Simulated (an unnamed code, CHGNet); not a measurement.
# Lattice parameter c of trigonal Ta2C (anti-CdI2 type, C on the Cd site) at several levels of theory

No measured value is used here.

```json
[
 {"level (code)": "CHGNet-r²SCAN (CHGNet)", "value (Å)": "4.943"},
 {"level (code)": "LDA (unnamed code)", "value (Å)": "…"},
 {"level (code)": "PBE (unnamed code)", "value (Å)": "…"},
 {"level (code)": "PBEsol (unnamed code)", "value (Å)": "4.921"},
 {"level (code)": "PBE-D3(BJ) (unnamed code)", "value (Å)": "4.923"},
 {"level (code)": "PBE-D4 (unnamed code)", "value (Å)": "4.940"},
 {"level (code)": "r²SCAN (unnamed code)", "value (Å)": "4.942"},
 {"level (code)": "r²SCAN-D4 (unnamed code)", "value (Å)": "4.936"},
 {"level (code)": "r²SCAN+rVV10 (unnamed code)", "value (Å)": "4.932"}
]
```

Q: What belongs in the gaps?

A: 
- LDA (unnamed code), value (Å): 4.889
- PBE (unnamed code), value (Å): 4.962

Density-functional levels without +SOC have no spin–orbit coupling. LDA, PBE, PBEsol, r²SCAN: the cell comes from a level without a dispersion term. The unnamed code's density-functional and Hartree–Fock values are scalar-relativistic unless marked +SOC, with PAW data made under PBE.

Machine-learned potentials (CHGNet-r²SCAN) are trained on DFT data, which may include these solids.
